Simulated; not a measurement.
System: Zn vacancy in ZnF2 (P4_2/mnm) (charge state -2). All values below come from PBE, PAW (plane waves to 420 eV).

Cell of 72 host sites held at the relaxed PBE lattice; the Γ point alone; Fermi-Dirac width 0.01 eV, spin-restricted; finite-size errors left in. Energies are static. The charge state is imposed; whether it is stable for some Fermi level was not computed. Forms of the defect that were not tried may lie lower.

Barriers: single points on a 2×2×2 k-point mesh shifted by half a step at the bands' geometries.

The step: a nearby Zn atom hops onto the vacant site. Atoms about the jump, Cartesian Å from the middle of the jump, before and after:

```csv
atom,x0,y0,z0,x1,y1,z1
Zn1,1.17,-1.17,-0.78,-1.17,1.17,0.78
F2,0.36,-0.36,0.78,0.18,-0.17,0.97
F3,-2.22,0.16,-1.01,-2.18,0.29,-0.81
F4,-0.17,2.22,-1.00,-0.29,2.19,-0.81
F5,0.30,-0.30,-2.42,0.17,-0.18,-2.60
Zn6,-1.19,1.19,-2.31,-1.18,1.18,-2.40
F7,-2.22,0.17,2.57,-2.21,0.30,2.41
F8,-0.16,2.21,2.57,-0.30,2.21,2.41
F9,-2.73,2.74,0.78,-2.64,2.64,0.80
```

Q: Where do these atoms stand at the saddle point, and how high is it?

A: 
```csv
atom,x,y,z
Zn1,-0.54,0.52,-0.08
F2,0.38,-0.32,1.20
F3,-2.22,0.27,-0.98
F4,-0.27,2.21,-0.98
F5,0.10,-0.10,-2.33
Zn6,-1.27,1.28,-2.68
F7,-2.18,0.18,2.34
F8,-0.19,2.20,2.35
F9,-2.70,2.70,0.71
```
It lies 0.99 eV above the start and 0.99 eV above the end. The saddle point's order was not checked.
